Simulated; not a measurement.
We look at the surface energy of the Pt(111) slab, the mean of its two faces. Reaction: 9 Pt (fcc) → cell A.

A: a slab of Pt (fcc, Fm-3m) cut along (111), 9 atoms, hexagonal cell of 2.81 Å (6.8 Å²), symmetry P-3m1, 18.3 Å thick under 16 Å of vacuum, in-plane vectors held at the crystal's; planes from bottom to top: Pt × 9; all atoms within 0.5 Å of the crystal's sites, so no reconstruction; spin state with PBE: run without spin.

Setting: static, neutral cells (PAW) whose structures rest at the PBE level. The program runs with its default PAW set. Other levels take these structures. The lattices are those relaxed with PBE, so at other levels the solids can be strained, which adds to the spread. No level here includes a dispersion term: those computed with PBE (D3(BJ)) and r2SCAN (D4) are taken off, and the other levels were run without one. The runs are scalar-relativistic, without spin-orbit coupling.

Measured surface energy, not of this face alone: 2.49 J/m² (liquid surface tension extrapolated to 0 K by a phenomenological method; average over faces; as tabulated in Patra and co-workers, 2017, arXiv:1702.08515). It is no value for one ideal face, so it sets the scale and ranks no level.

Q: What do the levels (PBE, LDA, PBEsol, RPBE, r2SCAN) give beside the measured value?

A: 
```csv
Method,computed (J/m²),computed less measured
PBE,1.51,-0.98
LDA,2.13,-0.36
PBEsol,1.93,-0.56
RPBE,1.26,-1.23
r2SCAN,1.75,-0.74
```

The levels span 0.87 J/m², from RPBE (1.26) to LDA (2.13).
